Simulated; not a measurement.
Start of a relaxation of tetragonal ZrO2 (0 0 1) on diamond (0 0 1) (film strained to the substrate, faces as cut), prepared with a machine-learned potential:

```
CELL_PARAMETERS angstrom
      3.57155     0.00000    -0.02865
      0.00000     3.57155    -0.04101
     -1.88951     0.97578    30.80425
ATOMIC_POSITIONS crystal
  C  0.94554 0.91932 0.04598
  C  0.43749 0.41256 0.04554
  C  0.08562 0.25649 0.01878
  C  0.75900 0.58940 0.01952
  C  0.47934 0.90546 0.10485
  C  0.97727 0.40663 0.10346
  C  0.69986 0.15296 0.07523
  C  0.21943 0.67072 0.07525
  C  0.01423 0.89634 0.16232
  C  0.51400 0.39615 0.16230
  C  0.24505 0.15251 0.13320
  C  0.74793 0.65010 0.13328
  C  0.54914 0.88605 0.22031
  C  0.04917 0.38600 0.22026
  C  0.78152 0.14092 0.19131
  C  0.28213 0.64143 0.19131
  C  0.08333 0.87537 0.27822
  C  0.58396 0.37586 0.27823
  C  0.31650 0.13079 0.24928
  C  0.81654 0.63073 0.24923
  C  0.61645 0.86631 0.33623
  C  0.11930 0.36395 0.33630
  C  0.85092 0.12031 0.30723
  C  0.35065 0.62020 0.30720
  C  0.14259 0.84483 0.39418
  C  0.66236 0.36258 0.39429
  C  0.38587 0.10916 0.36605
  C  0.88378 0.61005 0.36465
  C  0.59982 0.92515 0.44993
  C  0.27348 0.25893 0.45050
  C  0.92336 0.10172 0.42402
  C  0.41526 0.59618 0.42339
  Zr 0.23903 0.48755 0.51809
  Zr 0.77753 0.97298 0.60360
  O  0.72654 0.77225 0.49238
  O  0.76388 0.47890 0.56726
  O  0.29901 0.96899 0.63826
  O  0.25633 0.98953 0.55267
  Zr 0.32949 0.47225 0.69010
  Zr 0.90074 0.95908 0.77662
  O  0.80783 0.46701 0.65441
  O  0.85908 0.46656 0.74190
  O  0.42245 0.98517 0.81199
  O  0.34854 0.96609 0.72483
  Zr 0.45811 0.50829 0.86391
  Zr 0.09394 0.00249 0.95114
  O  0.93999 0.48543 0.82984
  O  0.05810 0.49684 0.91742
  O  0.61464 0.74224 0.97764
  O  0.54211 0.00194 0.89953
```

All values below come from PBE (plane waves to 420 eV, PAW). Spin–orbit coupling is left out; the runs are not spin-polarised. Its k-point mesh 7×7×1, Fermi–Dirac width 0.05 eV.

Held fixed: cell quantities a, b, gamma; free forces relaxed under 0.04 eV/Å.

Task: What does it relax into, and how much energy is released?

Result: The energy falls by 0.507 eV, and the end has space group P1.

```
CELL_PARAMETERS angstrom
      3.57127    -0.00026    -0.05280
      0.00005     3.57160    -0.03623
     -2.09798     1.01653    30.76522
ATOMIC_POSITIONS crystal
  C  0.90866 0.91494 0.04552
  C  0.40293 0.41039 0.04456
  C  0.05484 0.24600 0.01682
  C  0.71930 0.58871 0.01904
  C  0.44850 0.90171 0.10441
  C  0.94721 0.40228 0.10313
  C  0.66554 0.14629 0.07464
  C  0.18931 0.66843 0.07467
  C  0.98941 0.89053 0.16187
  C  0.48937 0.39056 0.16184
  C  0.21737 0.14715 0.13279
  C  0.71985 0.64548 0.13280
  C  0.53091 0.87902 0.21998
  C  0.03095 0.37899 0.21993
  C  0.75973 0.13438 0.19090
  C  0.26060 0.63518 0.19090
  C  0.07200 0.86702 0.27805
  C  0.57287 0.36782 0.27805
  C  0.30167 0.12323 0.24903
  C  0.80171 0.62319 0.24897
  C  0.61266 0.85663 0.33615
  C  0.11515 0.35499 0.33616
  C  0.84320 0.11160 0.30712
  C  0.34314 0.61164 0.30709
  C  0.14303 0.83359 0.39427
  C  0.66678 0.35569 0.39432
  C  0.38523 0.09984 0.36583
  C  0.88397 0.60033 0.36454
  C  0.61270 0.91303 0.44994
  C  0.27726 0.25601 0.45210
  C  0.92927 0.09145 0.42440
  C  0.42355 0.58705 0.42342
  Zr 0.25577 0.53312 0.52166
  Zr 0.81355 0.02152 0.60541
  O  0.73881 0.76891 0.49245
  O  0.79111 0.52780 0.57066
  O  0.33904 0.00775 0.63982
  O  0.28359 0.04371 0.55525
  Zr 0.37570 0.50199 0.69137
  Zr 0.94687 0.98500 0.77749
  O  0.85148 0.50451 0.65709
  O  0.91582 0.49247 0.74334
  O  0.47086 0.98528 0.81178
  O  0.40196 0.99497 0.72554
  Zr 0.50964 0.47543 0.86348
  Zr 0.07468 0.96502 0.94729
  O  0.98451 0.48309 0.82908
  O  0.04611 0.45381 0.91370
  O  0.59223 0.73248 0.97655
  O  0.53786 0.96869 0.89819
```
